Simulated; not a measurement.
NiAgO2: Ag → Fe

Take NiAgO₂ (space group P6_3/mmc, No. 194; a = 2.9022 Å, c = 12.1743 Å; ferromagnetic; a cell from a computed database, its experimental status unchecked) as the base.

The change: full substitution Ag → Fe, then cell and atoms are relaxed.

All numbers come from PBEsol, no SOC. Γ-centred 19×19×4 mesh, Fermi–Dirac width 0.05 eV, for the changed cell.

```
quantity                                     base             changed        shift
-----------------------------  ------------------  ------------------  -----------
volume per atom                          11.10 Å³            10.04 Å³     -1.06 Å³
density                                7.43 g/cm³          6.06 g/cm³  -1.37 g/cm³
lattice parameter a                      290.2 pm            286.9 pm     -3.35 pm
c/a ratio                                   4.195               3.930       -0.265
space group                    P6_3/mmc (No. 194)  P6_3/mmc (No. 194)            –
shortest interatomic distance            193.2 pm            177.3 pm     -15.9 pm
band gap                                     zero                zero            –
magnetic state                      ferromagnetic       ferrimagnetic            –
```

Stability against distortions was not tested. Starting moments died away, wholly or in part, for Ag → Fe; another magnetic solution may exist. No Hubbard U is applied and the magnetic state is the run's own (FeNiO2 ferrimagnetic; NiAgO2 ferromagnetic); small cells can't hold the antiferromagnetic order that many such compounds have, so gaps and moments can be off.
